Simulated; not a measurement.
Data:

```yaml
crystal:
  lattice:
    - [4.32603, 0.00000, 0.00000]
    - [-2.16302, 3.74645, 0.00000]
    - [0.00000, 0.00000, 6.77605]
  atoms:
    - { symbol: Mg, position: [0.00000, 0.00000, 0.00000] }
    - { symbol: Mg, position: [0.33333, 0.66667, 0.36957] }
    - { symbol: Mg, position: [0.66667, 0.33333, 0.63043] }
    - { symbol: Sb, position: [0.33333, 0.66667, 0.78328] }
    - { symbol: Sb, position: [0.66667, 0.33333, 0.21672] }
```

Computed with PBEsol with spin-orbit coupling, rigid bands (plane waves, PAW). Condition of this run: hydrostatic pressure 10 GPa (the target of the relaxation). Geometry: cell and atoms relaxed with PBEsol, then loaded as said.

**Question.** Is this a good metal at this level?

**Answer.** No. No gap shows, but r2SCAN opens one on the same cell, so the missing gap may be the functional's error (that test had no spin-orbit coupling). N(E_F) = 0.142 states/eV a cell at 300 K and the Drude plasma energy along the best axis is 0.90 eV, several times under that of a simple or noble metal.

Formula and space group known from diffraction (Crystallography Open Database), not checked to be the room-temperature form: Mg3Sb2 (space group P-3m1). The run compresses this structure to 10 GPa without testing whether another phase is stable there.
